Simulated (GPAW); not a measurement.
Worked example: relaxation of the atoms of rock-salt SrO (2 atoms in the cell; the displaced start has the lower symmetry I4mm) in GPAW.

Level of theory: PBEsol, GPAW PAW datasets PBEsol (made by gpaw-setup) (plane waves; GPAW).

The change in words: one atom moved by 0.15 angstrom; task: single point → relaxation of the atoms, with optimizer LBFGS and fmax 0.005 eV/Å. Reference geometry:
```xyz
2
Lattice="0.0000 2.5671 2.5671 2.5671 0.0000 2.5671 2.5671 2.5671 0.0000" Properties=species:S:1:pos:R:3 pbc="T T T"
Sr     0.0000     0.0000     0.0000
O      2.5671     2.5671     2.5671
```

Reference input (self-consistent single point, DFT PBEsol, plane waves, GPAW PAW datasets PBEsol (made by gpaw-setup)): mode = pw; ecut = 950 eV; xc = PBEsol; kpts = 5 5 5; mesh shift (steps) = 0 0 0; occupations.name = fermi-dirac; occupations.width = 0.05 eV; nbands = -6; convergence.density = 1e-05 e/electron; convergence.bands = -4; symmetry.symmorphic = false; symmetry.tolerance = 0.0005. This run's input differs from it in these lines:

```diff
@@ -1,2 +1,3 @@
 from ase import Atoms
+from ase.optimize import LBFGS
 from ase.units import GPa
@@ -8,3 +9,3 @@
                     [2.567100, 2.567100, 0.000000]],
-              positions=[[0.000000, 0.000000, 0.000000],
+              positions=[[-0.000000, -0.000000, 0.150001],
                          [2.567100, 2.567100, 2.567100]],
@@ -23,2 +24,8 @@
 
+opt = LBFGS(atoms, logfile='-')
+converged = opt.run(fmax=0.005, steps=40)
+print('Relaxation converged:', converged)
+print('Cell:', atoms.cell.cellpar().round(4))
+print(atoms.get_scaled_positions().round(5))
+
 energy = atoms.get_potential_energy()
```

Output, abridged:

```
     iter     time        total  log10-change:
                         energy   eigst   dens
iter:   1 --:--:--   -14.319718   +2.14
iter:   2 --:--:--   -13.862340   +0.48  -0.98
iter:   3 --:--:--   -12.904067   -0.68  -1.04
iter:   4 --:--:--   -12.854680   -1.60  -1.30
iter:   5 --:--:--   -12.858415   -2.18  -1.52
iter:   6 --:--:--   -12.857869c  -3.21  -2.29
iter:   7 --:--:--   -12.865994   -2.59  -2.38
iter:   8 --:--:--   -12.858117   -2.66  -2.15
iter:   9 --:--:--   -12.857461   -4.19  -2.75
iter:  10 --:--:--   -12.858556c  -3.61  -3.20
iter:  11 --:--:--   -12.857420c  -3.73  -2.61
iter:  12 --:--:--   -12.857419c  -6.03  -4.00
iter:  13 --:--:--   -12.857419c  -7.02  -4.24
iter:  14 --:--:--   -12.857420c  -6.53  -4.28
iter:  15 --:--:--   -12.857419c  -7.21  -4.17
iter:  16 --:--:--   -12.857420c  -6.94  -4.41
iter:  17 --:--:--   -12.857419c  -7.15  -4.33
iter:  18 --:--:--   -12.857419c  -8.79c -4.87
iter:  19 --:--:--   -12.857419c  -9.32c -5.05c
Converged after 19 iterations.

Dipole moment: (-0.000000, -0.000000, -2.777391) |e|*Ang

Energy contributions relative to reference atoms: (reference = -88478.552581)

Kinetic:        +15.048147
Potential:      -12.438706
External:        +0.000000
XC:             -15.312393
Entropy (-ST):   -0.000000
Local:           -0.154467
SIC:             +0.000000
--------------------------
Free energy:    -12.857419
Extrapolated:   -12.857419

Showing only first 2 kpts
 Kpt  Band  Eigenvalues  Occupancy
  0     6      4.90701    2.00000
  0     7      4.92432    2.00000
  0     8      8.84405    0.00000
  0     9     11.23253    0.00000

  1     6      4.77205    2.00000
  1     7      4.84647    2.00000
  1     8      9.89265    0.00000
  1     9     10.36807    0.00000

Fermi level: 6.12452

Gap: 3.487 eV
Transition (v -> c):
   [... lines left out ...]
Direct gap: 3.552 eV
Atomic positions and initial magnetic moments
Free energy:    -12.861429
Fermi level: 6.12452
Gap: 3.480 eV
Direct gap: 3.549 eV
Atomic positions and initial magnetic moments
Free energy:    -12.882866
Fermi level: 6.12452
Gap: 3.436 eV
   [... lines left out ...]

LBFGS:    4 --:--:--      -12.883896        0.004083
Relaxation converged: True
Cell: [ 3.6304  3.6304  3.6304 60.     60.     60.    ]
[[0.01459 0.01459 0.98541]
 [0.51464 0.51464 0.48536]]
Energy (eV): -12.883896
Stress tensor:
    -0.000054     0.000000    -0.000000
     0.000000    -0.000054    -0.000000
    -0.000000    -0.000000    -0.000055
Stress (GPa, Voigt): [-0.0087 -0.0087 -0.0088 -0.     -0.      0.    ]
```

The run converged. GPAW prints stress with tension positive. 

Summary of the result:
| Property | Value |
|---|---|
| Free energy E − TS (from the program's reference atoms) | -12.8839 eV |
| Top of the valence band (on the code's own zero) | 4.97 eV |
| Gap on the k-point mesh | 3.43 eV |
| Largest force (vector length) | 0.004 eV/Å |
| Relaxation steps | 4 |

The cell was held fixed, and its stress is close to zero at this level. One atom was moved by 0.15 angstrom at the start, and the relaxation brought the atoms back to the rock-salt arrangement, shifted as a whole along z.

Cost on one core of a shared machine: roughly 40 s.
